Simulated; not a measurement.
System: ZrSnO₃ (model structure, started from the cubic perovskite type, Pm-3m, No. 221, 5 atoms in the cell). Method: dielectric-dependent PBEsol hybrid (plane waves, PAW).

Settings: plane-wave cutoff 460 eV, 6×6×6 k mesh, Fermi–Dirac smearing 0.01 eV, exact-exchange fraction 0.127 as found, scalar-relativistic PAW data made under PBE.

Cell (relaxed with PBEsol):

```
SnZrO3
1.0
    4.12844     0.00000     0.00000
    0.00000     4.12844     0.00000
    0.00000     0.00000     4.12844
Sn Zr O
1 1 3
Cartesian
  0.00000   0.00000   0.00000
  2.06422   2.06422   2.06422
  0.00000   2.06422   2.06422
  2.06422   2.06422   0.00000
  2.06422   0.00000   2.06422
```

Estimate the band gap and direct gap at Γ that the calculation returns.


* **band gap**: 2.46 eV (on the SCF k mesh)
* **direct gap at Γ**: 5.29 eV

Note: the relaxation could raise the start's symmetry but not lower it, so the cell can be a saddle point; cell and atoms aren't relaxed at this level (pressure -1.5 GPa).

Spin–orbit coupling is not included.

Static lattice: no zero-point or thermal effects.

A model structure was made by putting elements into a prototype or built by hand; it is no filed structure, need not be a known phase, and can be a saddle point held by its symmetry.
